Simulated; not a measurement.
Step 2 of the relaxation of Mo vacancy + Sn on the Mo site in bcc Mo, charge 0: positions (Å) and forces (eV/Å). Calculation: PBE, PAW (plane waves to 420 eV). 4×4×4 shifted k-points, no spin polarisation. The relaxation began from host sites. No random moves were made, so the site's symmetry is held.

```
53
Lattice="9.4825 0.0000 0.0000 0.0000 9.4825 0.0000 0.0000 0.0000 9.4825" Properties=species:S:1:pos:R:3:forces:R:3 pbc="T T T"
Sn     1.4679     1.4679     1.4679    0.0320    0.0320    0.0320
Mo    -0.0987    -0.0987     3.2394    0.8663    0.8663   -0.4391
Mo     1.5732     1.5732     4.7257    0.1054    0.1054    0.2047
Mo    -0.0026    -0.0026     6.3629    0.0831    0.0831    0.1475
Mo     1.5658     1.5658     7.9226    0.1239    0.1239   -0.3849
Mo    -0.0987     3.2394    -0.0987    0.8663   -0.4391    0.8663
Mo     1.5732     4.7257     1.5732    0.1054    0.2047    0.1054
Mo    -0.0691     3.2261     3.2261    0.7879   -0.6221   -0.6221
Mo     1.5608     4.7581     4.7581    0.0804   -0.0529   -0.0529
Mo    -0.0015     3.1553     6.3291    0.0694   -0.0084   -0.1214
Mo     1.5748     4.7614     7.8925    0.0723    0.0007   -0.0309
Mo    -0.0026     6.3629    -0.0026    0.0831    0.1475    0.0831
Mo     1.5658     7.9226     1.5658    0.1239   -0.3849    0.1239
Mo    -0.0015     6.3291     3.1553    0.0694   -0.1214   -0.0084
Mo     1.5748     7.8925     4.7614    0.0723   -0.0309    0.0007
Mo     0.0057     6.3324     6.3324    0.0673   -0.0239   -0.0239
Mo     1.5539     7.9110     7.9110    0.1047   -0.0918   -0.0918
Mo     3.2394    -0.0987    -0.0987   -0.4391    0.8663    0.8663
Mo     4.7257     1.5732     1.5732    0.2047    0.1054    0.1054
Mo     3.2261    -0.0691     3.2261   -0.6221    0.7879   -0.6221
Mo     4.7581     1.5608     4.7581   -0.0529    0.0804   -0.0529
Mo     3.1553    -0.0015     6.3291   -0.0084    0.0694   -0.1214
Mo     4.7614     1.5748     7.8925    0.0007    0.0723   -0.0309
Mo     3.2261     3.2261    -0.0691   -0.6221   -0.6221    0.7879
Mo     4.7581     4.7581     1.5608   -0.0529   -0.0529    0.0804
Mo     3.2332     3.2332     3.2332   -0.7188   -0.7188   -0.7188
Mo     4.7520     4.7520     4.7520   -0.0929   -0.0929   -0.0929
Mo     3.1539     3.1539     6.3396   -0.0286   -0.0286   -0.0848
Mo     4.7553     4.7553     7.8991   -0.1004   -0.1004   -0.0158
Mo     3.1553     6.3291    -0.0015   -0.0084   -0.1214    0.0694
Mo     4.7614     7.8925     1.5748    0.0007   -0.0309    0.0723
Mo     3.1539     6.3396     3.1539   -0.0286   -0.0848   -0.0286
Mo     4.7553     7.8991     4.7553   -0.1004   -0.0158   -0.1004
Mo     3.1529     6.3306     6.3306    0.0232   -0.0618   -0.0618
Mo     4.7530     7.8868     7.8868   -0.0151   -0.0035   -0.0035
Mo     6.3629    -0.0026    -0.0026    0.1475    0.0831    0.0831
Mo     7.9226     1.5658     1.5658   -0.3849    0.1239    0.1239
Mo     6.3291    -0.0015     3.1553   -0.1214    0.0694   -0.0084
Mo     7.8925     1.5748     4.7614   -0.0309    0.0723    0.0007
Mo     6.3324     0.0057     6.3324   -0.0239    0.0673   -0.0239
Mo     7.9110     1.5539     7.9110   -0.0918    0.1047   -0.0918
Mo     6.3291     3.1553    -0.0015   -0.1214   -0.0084    0.0694
Mo     7.8925     4.7614     1.5748   -0.0309    0.0007    0.0723
Mo     6.3396     3.1539     3.1539   -0.0848   -0.0286   -0.0286
Mo     7.8991     4.7553     4.7553   -0.0158   -0.1004   -0.1004
Mo     6.3306     3.1529     6.3306   -0.0618    0.0232   -0.0618
Mo     7.8868     4.7530     7.8868   -0.0035   -0.0151   -0.0035
Mo     6.3324     6.3324     0.0057   -0.0239   -0.0239    0.0673
Mo     7.9110     7.9110     1.5539   -0.0918   -0.0918    0.1047
Mo     6.3306     6.3306     3.1529   -0.0618   -0.0618    0.0232
Mo     7.8868     7.8868     4.7530   -0.0035   -0.0035   -0.0151
Mo     6.3363     6.3363     6.3363   -0.0666   -0.0666   -0.0666
Mo     7.9126     7.9126     7.9126    0.0190    0.0190    0.0190
```

The cell's energy here lies 0.39 eV above the relaxed end, reached after 7 steps.
